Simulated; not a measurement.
Start of a relaxation of Si (diamond start, 16-atom cell) (held in this type by symmetry, stable or not):

```xyz
16
Lattice="0.0000 5.4437 5.4437 5.4437 0.0000 5.4437 5.4437 5.4437 0.0000" Properties=species:S:1:pos:R:3 pbc="T T T"
Si     4.0828     4.0828     4.0828
Si     6.8046     6.8046     4.0828
Si     6.8046     4.0828     6.8046
Si     9.5265     6.8046     6.8046
Si     4.0828     6.8046     6.8046
Si     6.8046     9.5265     6.8046
Si     6.8046     6.8046     9.5265
Si     9.5265     9.5265     9.5265
Si     2.7218     2.7218     2.7218
Si     5.4437     5.4437     2.7218
Si     5.4437     2.7218     5.4437
Si     8.1655     5.4437     5.4437
Si     2.7218     5.4437     5.4437
Si     5.4437     8.1655     5.4437
Si     5.4437     5.4437     8.1655
Si     8.1655     8.1655     8.1655
```

Computed with PBE (plane waves to 420 eV, PAW). Spin–orbit coupling is left out. Its k-point mesh 4×4×4, Fermi–Dirac width 0.01 eV.

Held fixed: nothing of the cell; free forces relaxed under 0.03 eV/Å.

**Question.** What does it relax into, and how much energy is released?

**Answer.** The energy falls by 0.020 eV, and the end has space group Fd-3m, which the start had and the run cannot lower.

```xyz
16
Lattice="0.0000 5.4701 5.4701 5.4701 0.0000 5.4701 5.4701 5.4701 0.0000" Properties=species:S:1:pos:R:3 pbc="T T T"
Si     4.1026     4.1026     4.1026
Si     6.8376     6.8376     4.1026
Si     6.8376     4.1026     6.8376
Si     9.5727     6.8376     6.8376
Si     4.1026     6.8376     6.8376
Si     6.8376     9.5727     6.8376
Si     6.8376     6.8376     9.5727
Si     9.5727     9.5727     9.5727
Si     2.7351     2.7351     2.7351
Si     5.4701     5.4701     2.7351
Si     5.4701     2.7351     5.4701
Si     8.2052     5.4701     5.4701
Si     2.7351     5.4701     5.4701
Si     5.4701     8.2052     5.4701
Si     5.4701     5.4701     8.2052
Si     8.2052     8.2052     8.2052
```
